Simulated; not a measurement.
Consider the following.

```
GeTe
1.0
    0.04020     2.97890     2.97890
    2.97890     0.04020     2.97890
    2.97890     2.97890     0.04020
Ge Te
1 1
Direct
  0.00000   0.00000   0.00000
  0.50000   0.50000   0.50000
```

The numbers are results of PBEsol with spin-orbit coupling, rigid bands (plane waves, PAW), not measurements. Condition of this run: uniaxial stress along [111] of -1 GPa (compression positive) (the target of the relaxation). How the cell was made: cell and atoms relaxed with PBEsol, then loaded as said. This is the rock-salt phase, slightly distorted by the load, with the atoms on inversion centres, not the polar rhombohedral phase (R3m) that is stable at room temperature and has a gap.

Is this a good metal at this level?

No. No gap is resolved, and few carriers conduct, as in a semimetal or a zero-gap semiconductor. N(E_F) = 0.0137 states/eV a cell at 300 K and the Drude plasma energy along the best axis is 0.43 eV, several times under that of a simple or noble metal.
